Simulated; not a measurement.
The reference is a 12-atom supercell of TiB$_{2}$ (space group P6/mmm, No. 191; a = 3.017 Å, c = 3.185 Å) at its relaxed geometry.

All numbers come from DFT with PBEsol, PAW potentials and a 420 eV plane-wave cutoff, scalar-relativistic without spin-orbit coupling, earlier PAW set.

One neutral defect a cell, atoms relaxed at fixed cell.

One change was made to it. Results:

```csv
quantity,base,after
largest displacement of a host atom from its site in the perfect cell,–,0.11 Å
pressure,0.0 GPa,23.7 GPa
```

Question: Which change produced these results?
A. C on a B site (arrangement A)
B. Co on a B site
C. Ga on a B site

Answer: B, Co on a B site. For comparison, the pressure in the other runs: C on a B site (arrangement A) gives -5.7 GPa; Ga on a B site gives 29.7 GPa.

Other magnetic orders, which the real material may have, were not ruled out. The cell is small, so the values are those of an ordered compound at a high defect concentration; dilute-limit values will differ. The mesh was chosen for an insulator and is coarse for the gapless case. Seeded moments were not kept for Co on a B site. Spin-polarised in the final run: Co on a B site; the other runs are not.
